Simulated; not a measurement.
Adsorption energy and surface dipole of O on the 1x1 (111) surface of fcc Au (the real clean face reconstructs), one in a 3x3 cell, started at the site 'hollow Au-Au-Au over Au at depth 4.8 Å', worked from the runs' numbers; total energies count from the potentials' own zero.

Level of theory: PBE (plane waves to 420 eV, PAW).

Slab: 37 atoms, 7.2 Å thick at the start under the adsorbate (thin: gaps and levels are the slab's own); k 4x4x1, smearing 0.1 eV, dipole-corrected; 18 atoms held, the rest relaxed; symmetry of the start imposed; spin-polarised, no spin-orbit, no U, no dispersion correction. The starting moment vanished. At the end it is bonded to 3 Au. In PBE it is, or lies within 0.03 eV of, the lowest of the starts that converged.

```
quantity                                                             value
----------------------------------------------------------  --------------
slab with the adsorbate                                     -473934.569 eV
clean slab, same cell and mesh                              -473369.540 eV
reference, ½ O2(g)                                             -564.968 eV
area of the cell                                                  67.35 Å²
change of the step from the bottom to the top vacuum level        0.297 eV
```

What is the adsorption energy against this reference?

E(slab + adsorbate) − E(slab) − E(reference) = -0.06 eV, so in this state the adsorbate is more stable than in the reference, at a coverage of 1.48 a nm².

What dipole does adsorption add to the slab along the outward normal (Helmholtz relation, ε₀ = 0.005526 e/(V·Å))?

p = −ε₀·A·ΔV = -0.110 e·Å = -0.53 D; its negative end points to the vacuum, which raises the vacuum level.
